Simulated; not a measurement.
The parent structure is AlP in the zinc blende structure (space group F-43m, No. 216; a = 5.5078 Å). Axes: x, y, z lie along the cube axes.

Calculations: unnamed code, PBE, PAW, cutoff 420 eV, scalar-relativistic without spin-orbit coupling.

Base values:

- Valence-band top at Γ = 0.00, 0.00, 0.00 eV

Perturbation: a free-standing slab of 7 layers (14 atoms, 2 a layer) is cut normal to [110], with 15 Å of vacuum and the in-plane cell held at bulk.

Problem. How does this affect the valence-band top at Γ?

Solution. The valence-band top at Γ (three highest levels, from the VBM) changes from 0.00, 0.00, 0.00 eV to 0.00, -0.12, -0.13 eV.

Problem. Estimate the effect on the excess energy per area of both faces.

Solution. The excess energy per area of both faces (slab less bulk energy over the cell's area: twice a surface energy) amounts to 1.80 J/m².

Problem. What happens to the gap character?

Solution. The gap character amounts to indirect, Γ → X.

Slab and bulk use different k-meshes, which limits the precision of the excess energy. Whether these cells are dynamically stable was not tested. k-point labels follow each cell's own Brillouin zone.
